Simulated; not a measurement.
Output of an unnamed-code run (abridged):

```
WARN dft: RAYON_NUM_THREADS=1 ignored (pool sized by the plan → 1); use --threads N
Pseudopotentials: kind: paw
Pseudopotential: Mn, paw, valence charge 15
Pseudopotential: F, paw, valence charge 7
Crystal: 6 atoms, lattice volume = 77.331 Å³
Basis set: ecut = 420.4159175005146 eV, 1511 PW (Γ)
Bands: 41, of which v1, the nominal top of the filled ones, is band 29 counted from 1 (28 counted from 0)
Symmetry: 4 space group operations
Space group: Cmm2 (ITA 35), of the structure as read, at distance tolerance 4.3e-5 Å
Magnetic group: BNS 35.165 (UNI 263), of the structure as read, at distance tolerance 4.3e-5 Å
k-points: 28 of 112 (time reversal used)
PAW frozen core: Mn, regenerated for the run's functional, and the local potential with it
PAW frozen core: F, regenerated for the run's functional, and the local potential with it
Initial density: superposition of atomic densities (chi_scale 0.1, normalization cell, long waves kept (reshape's long-wave potential 0.01 eV rms))
Starting moments: Σ|m| = 10 μB on 2 of 6 sites
Starting magnetic order: compensated ferrimagnet; no operation exchanges its spin sublattices
Initial wavefunctions: pseudopotential atomic-orbital guess
Eigensolver: davidson
Functional: x = slater, c = lda
SCF iter   1: F=—  HF=-10870.728939 eV  |F-HF|=—  |Δ(HF+E_count)|=         —  Δρ=1.89e-1 (↑1.89e-1 ↓1.89e-1)  dr2=9.53e1  dr2_m=1.35e0  M=0.009 μB ∫|m|=7.443 μB  β_m=0.30  ethr=3.10e-3  ⟨swp⟩=5.4  Hψ=8565  notcnv=0  defer=2
Mixer restart at iter 1: flushing history
all-band conjugate gradients solve this SCF's bands
preconditioner: auto → Kerker (q_TF=auto, 2.601 Å⁻¹)
spin=Collinear: Kerker preconditioning applied to the charge; magnetization (m = ρ↑ − ρ↓) channel mixes plain (no charge-response kernel on spin).
SCF iter   2: F=—  HF=-10861.332516 eV  |F-HF|=—  |Δ(HF+E_count)|=    9.40e0  Δρ=4.73e-2 (↑4.73e-2 ↓4.73e-2)  dr2=7.87e0  dr2_m=2.05e-1  M=0.000 μB ∫|m|=9.224 μB  β_m=0.33  ethr=3.10e-3  ⟨swp⟩=4.0  Hψ=5553  notcnv=0  defer=272
preconditioner: auto → Resta (q_TF=auto, 2.601 Å⁻¹)
spin=Collinear: Resta preconditioning applied to the charge; magnetization (m = ρ↑ − ρ↓) channel mixes plain (no charge-response kernel on spin).
SCF iter   3: F=—  HF=-10859.743269 eV  |F-HF|=—  |Δ(HF+E_count)|=    1.59e0  Δρ=2.41e-2 (↑2.41e-2 ↓2.41e-2)  dr2=2.22e0  dr2_m=5.88e-2  M=0.000 μB ∫|m|=9.382 μB  β_m=0.57  ethr=3.10e-3  ⟨swp⟩=2.8  Hψ=3452  notcnv=0  defer=326
SCF iter   4: F=—  HF=-10858.885244 eV  |F-HF|=—  |Δ(HF+E_count)|=   8.58e-1  Δρ=9.39e-3 (↑9.37e-3 ↓9.39e-3)  dr2=1.48e-1  dr2_m=2.26e-3  M=0.000 μB ∫|m|=9.483 μB  β_m=0.73  ethr=3.10e-3  ⟨swp⟩=3.0  Hψ=3743  notcnv=0  defer=312
SCF iter   5: F=—  HF=-10858.927554 eV  |F-HF|=—  |Δ(HF+E_count)|=   4.23e-2  Δρ=3.62e-3 (↑3.62e-3 ↓3.62e-3)  dr2=2.66e-2  dr2_m=1.44e-3  M=0.000 μB ∫|m|=9.502 μB  β_m=0.86  ethr=2.54e-4  ⟨swp⟩=2.5  Hψ=3429  notcnv=0  defer=312
SCF iter   6: F=—  HF=-10858.929592 eV  |F-HF|=—  |Δ(HF+E_count)|=   2.04e-3  Δρ=1.17e-3 (↑1.17e-3 ↓1.01e-3)  dr2=1.66e-3  dr2_m=3.99e-4  M=0.000 μB ∫|m|=9.502 μB  β_m=0.88  ethr=4.59e-5  ⟨swp⟩=2.1  Hψ=3319  notcnv=0  defer=312
SCF iter   7: F=—  HF=-10858.929673 eV  |F-HF|=—  |Δ(HF+E_count)|=   8.16e-5  Δρ=9.27e-4 (↑6.27e-4 ↓9.27e-4)  dr2=6.64e-4  dr2_m=2.58e-4  M=0.000 μB ∫|m|=9.504 μB  β_m=0.83  ethr=2.87e-6  ⟨swp⟩=2.0  Hψ=4252  notcnv=0  defer=312
SCF iter   8: F=—  HF=-10858.929566 eV  |F-HF|=—  |Δ(HF+E_count)|=   1.08e-4  Δρ=2.28e-4 (↑2.28e-4 ↓1.79e-4)  dr2=8.36e-5  dr2_m=1.05e-5  M=0.000 μB ∫|m|=9.503 μB  β_m=0.77  ethr=1.14e-6  ⟨swp⟩=2.0  Hψ=3769  notcnv=0  defer=312
SCF iter   9: F=—  HF=-10858.929560 eV  |F-HF|=—  |Δ(HF+E_count)|=   6.20e-6  Δρ=1.12e-4 (↑1.04e-4 ↓1.12e-4)  dr2=2.41e-5  dr2_m=3.17e-6  M=0.000 μB ∫|m|=9.503 μB  β_m=0.76  ethr=1.44e-7  ⟨swp⟩=2.0  Hψ=3154  notcnv=0  defer=312
SCF iter  10: F=—  HF=-10858.929557 eV  |F-HF|=—  |Δ(HF+E_count)|=   2.19e-6  Δρ=3.01e-5 (↑3.01e-5 ↓2.67e-5)  dr2=3.30e-7  dr2_m=4.55e-7  M=0.000 μB ∫|m|=9.503 μB  β_m=0.88  ethr=4.16e-8  ⟨swp⟩=2.1  Hψ=3690  notcnv=0  defer=312
SCF iter  11: F=—  HF=-10858.929557 eV  |F-HF|=—  |Δ(HF+E_count)|=   2.16e-8  Δρ=1.10e-5 (↑1.04e-5 ↓1.10e-5)  dr2=2.03e-7  dr2_m=1.72e-9  M=0.000 μB ∫|m|=9.503 μB  β_m=0.84  ethr=5.68e-10  ⟨swp⟩=2.0  Hψ=3832  notcnv=0  defer=312
SCF iter  12: F=-10858.929557 eV  HF=-10858.929557 eV  |F-HF|=5.02e-8  |Δ(HF+E_count)|=   1.18e-8  Δρ=5.93e-6 (↑5.93e-6 ↓5.68e-6)  dr2=6.61e-8  dr2_m=1.65e-9  M=0.000 μB ∫|m|=9.503 μB  ethr=1.72e-10  ⟨swp⟩=8.4  Hψ=11328  notcnv=0
SCF 1 converged in 12 iterations: F = -10858.929557 eV  dr2 = 6.61e-8
SCF converged after 12 iterations
Magnetization: 0.0000 μB (29.0000 up, 29.0000 down)
Absolute magnetization: 9.5046 μB (∫|ρ↑−ρ↓|, with the PAW one-centre terms)
Spin contamination: 4.8868 ħ² per cell (⟨S²⟩ above its minimum at these occupations)
Per-site moments (μB) at R_I (Å): [(4.079529586624656, 0.8588727137736798), (-4.088523769873915, 0.8621658805223156), (-0.033662475636902056, 0.8624125554886363), (0.033962463861748664, 0.8588727137736798), (0.03396246386174891, 0.8588727137736798), [...]
Free energy (F): -10858.929557 eV
Harris-Foulkes:  -10858.929557 eV  (|F-HF|=5.02e-8)
Internal energy: -10858.929557 eV  (E = F + TS)
E sigma→0 (E₀):  -10858.929557 eV
Fermi energy:    7.587747 eV
--- Per-component energies (eV) ---
  E_band       = -820.303427
  E_kinetic    = 1415.682612
  E_local      = -7185.987108  (includes V_loc(G=0)·N_el)
  E_nonlocal   = 823.234231
  E_hartree    = 2849.838029
  E_xc         = -528.016048
  E_vxc        = -681.780546  (∫ρ·V_xc dr)
  E_paw        = -3251.956521  (= ΣΔE_a)
  E_vpaw       = -891.133161  (= ΣTr[D̂ρ^β])
  E_aug_tail   = 0.008014  (compensation charges beyond the density's cutoff)
  E_ewald      = -4982.953679
  E_core_change = 1.220913  (= ΣΔE_core)
  E_smearing   = -0.000000  (= −TS)
  E_closure    = -0.000000  (closes the sum)
  Σ components = -10858.929557   (vs F -10858.929557, Δ=0.00e0)
--- Forces (eV/Å), atoms counted from 1 ---
  atom   1  Mn     0.00000000     0.00000000    -0.25734292
  atom   2  Mn    -0.00000000     0.00000000     0.01220438
  atom   3  F     -0.03003160    -0.03003160     0.00564215
  atom   4  F     -0.04356206     0.04356206     0.11692586
  atom   5  F      0.04356206    -0.04356206     0.11692586
  atom   6  F      0.03003160     0.03003160     0.00564215
  max |Σ_I F_I| component: 2.51e-6 eV/Å
--- Stress (GPa, compression-positive) ---
       -5.072246      -0.066926      -0.000000
       -0.066926      -5.072246      -0.000000
       -0.000000      -0.000000      -6.282284
  P = ⅓ Tr σ = -5.4756 GPa (-54.756 kbar)
  The stress holds the Pulay correction. Without it, at fixed plane waves, as pw.x and ABINIT print it: P = -6.3435 GPa
--- Band table (eV; the first three rows and the last of 56) ---
  k-point 0 ↑: bands = ["-73.2961", "-68.5202", "-42.4609", "-42.4049", "-42.3923", "-37.8154", "-37.7618", "-37.7490", "-17.2589", "-16.6899", "-16.6651", "-16.5900", "-1.1701", "-0.1497", "0.3038", "0.4209", "0.8885", "0.8911", "0.9501", "0.9591", [...]
  k-point 1 ↑: bands = ["-73.2959", "-68.5199", "-42.4602", "-42.4046", "-42.3968", "-37.8142", "-37.7614", "-37.7554", "-17.2055", "-16.6891", "-16.6687", "-16.5933", "-1.0376", "-0.1085", "0.3469", "0.4282", "0.6797", "0.6909", "1.0982", "1.1583", [...]
  k-point 2 ↑: bands = ["-73.2954", "-68.5192", "-42.4585", "-42.4070", "-42.4040", "-37.8115", "-37.7697", "-37.7606", "-17.0689", "-16.7029", "-16.6769", "-16.6010", "-0.6985", "-0.0445", "0.2710", "0.3414", "0.5813", "0.7778", "0.8321", "1.2157", [...]
  k-point 27 ↓: bands = ["-73.2987", "-68.5162", "-42.4614", "-42.4178", "-42.4070", "-37.8068", "-37.7802", "-37.7575", "-16.8369", "-16.7673", "-16.7057", "-16.6440", "-0.7271", "-0.5964", "-0.0363", "-0.0336", "0.5039", "0.9385", "0.9882", [...]
```

The structure:

```
CELL_PARAMETERS angstrom
      4.84565     0.00000     0.00000
      0.00000     4.84565     0.00000
      0.00000     0.00000     3.29345
ATOMIC_POSITIONS crystal
  Mn 0.00000 0.00000 0.01518
  Mn 0.50000 0.50000 0.50000
  F  0.30500 0.30500 0.00000
  F  0.80500 0.19500 0.50000
  F  0.19500 0.80500 0.50000
  F  0.69500 0.69500 0.00000
```
Moments meant for the start (each program seeds them in its own way; μB, in the order of the atoms Mn Mn F F F F): 5.0 -5.0 0.0 0.0 0.0 0.0.

**Question.** Write an input that gives this output.

**Answer.** Other spellings and defaults could give the same log, and not every line can be read from it. The input that was run (DFT, LDA (PW92), plane waves, default PAW files made with PBE):

Unnamed-code input:
```yaml
# MnF2
crystal:
  lattice:
    - [4.84565000, 0.00000000, 0.00000000]
    - [0.00000000, 4.84565000, 0.00000000]
    - [0.00000000, 0.00000000, 3.29345000]
  atoms:
    - { symbol: Mn, position: [0.00000000, 0.00000000, 0.01518200], spin: 5.0 }
    - { symbol: Mn, position: [0.50000000, 0.50000000, 0.50000000], spin: -5.0 }
    - { symbol: F, position: [0.30500000, 0.30500000, 0.00000000] }
    - { symbol: F, position: [0.80500000, 0.19500000, 0.50000000] }
    - { symbol: F, position: [0.19500000, 0.80500000, 0.50000000] }
    - { symbol: F, position: [0.69500000, 0.69500000, 0.00000000] }
basis:
  ecutwfc: 30.9 Ry
kpoints:
  mp_grid:
    grid: [4, 4, 7]
hamiltonian:
  xc: lda
  pseudopotentials:
    kind: paw
magnetization:
  spin_polarized: true
scf:
  occupations:
    method: fermi_dirac
    width: 0.0015 Ry
output:
  forces: true
  eigenvalues: true
  stress: true
```

The starting cell has typed, rounded lattice constants, without a prior relaxation at this level. Its lattice was rescaled by up to half a per cent. One atom was moved a little off its site on purpose. The magnetic order is the one reached from the typed start; others were not searched systematically. With a pressure of about -5 GPa the cell is away from its equilibrium volume at this level. The unnamed code's pressure includes its estimate of the finite-basis (Pulay) stress. Without the estimate this run gives -6.34 GPa.

The unnamed code is an electronic-structure program.
